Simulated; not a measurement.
End structure of the (21-31) surface of TiB2 in its 1x1 cell (cut with top plane B + Ti, bottom plane B + Ti), outermost plane spacing 0.16 Å in the ideal cut:

```
CELL_PARAMETERS angstrom
      4.42526     0.00000     0.00000
      0.76906     6.11395     0.00000
      0.00000     0.00000    27.00000
ATOMIC_POSITIONS crystal
  B  0.49665 0.92362 0.30699
  Ti 0.41046 0.32744 0.31011
  B  0.32746 0.70810 0.31307
  B  0.91309 0.27333 0.33647
  Ti 0.82928 0.64837 0.34175
  B  0.72805 0.04295 0.34448
  B  0.33619 0.58817 0.37108
  Ti 0.23270 0.97909 0.37709
  B  0.13720 0.36523 0.38276
  B  0.74963 0.91668 0.40540
  Ti 0.64948 0.30252 0.41230
  B  0.55538 0.69136 0.41773
  B  0.16056 0.24350 0.44176
  Ti 0.06500 0.63124 0.44734
  B  0.96580 0.01783 0.45268
  B  0.57493 0.57005 0.47660
  Ti 0.47728 0.95703 0.48283
  B  0.37905 0.34510 0.48839
  B  0.98766 0.89562 0.51161
  Ti 0.88943 0.28368 0.51717
  B  0.79179 0.67066 0.52340
  B  0.40091 0.22289 0.54732
  Ti 0.30171 0.60948 0.55266
  B  0.20615 0.99721 0.55824
  B  0.81133 0.54936 0.58227
  Ti 0.71723 0.93820 0.58770
  B  0.61708 0.32404 0.59460
  B  0.22952 0.87548 0.61724
  Ti 0.13401 0.26163 0.62291
  B  0.03052 0.65254 0.62892
  B  0.63866 0.19776 0.65552
  Ti 0.53743 0.59234 0.65825
  B  0.45362 0.96739 0.66353
  B  0.03926 0.53261 0.68693
  Ti 0.95626 0.91328 0.68989
  B  0.87007 0.31709 0.69301
```

Slab: 36 atoms, B24Ti12, 10.8 Å thick at the start; k 9x6x1, smearing 0.1 eV, dipole-corrected; all atoms relaxed; held to the start's symmetry, so lower structures may exist; no spin, no spin-orbit, no U.

Problem. What surface energy (mean of both faces) does PBE give?

Solution. 3.89 J/m²

Problem. What work function of the top face does PBE give?

Solution. 4.13 eV
